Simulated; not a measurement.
For TaS2 (P6₃/mmc, No. 194), LDA (PAW) gives:

equilibrium lattice constant a: 3.270 Å
c axis length: 11.552 Å

Question: What does PBE-D4 (PAW) give for the same quantities?

Answer: 
- lattice constant a: 3.311 Å (rises by 1.3 %)
- lattice parameter c: 11.979 Å (goes up by 3.7 %)

Changes are worked out from the printed values.

Unless a cell is named, each level is at its own relaxed cell (LDA 17.83, PBE-D4 18.96 Å³/atom).

Levels without +SOC leave out spin–orbit coupling, which shifts energies and cells of such heavy elements.

The program's density-functional and Hartree–Fock values are scalar-relativistic unless marked +SOC, with PAW data made under PBE.
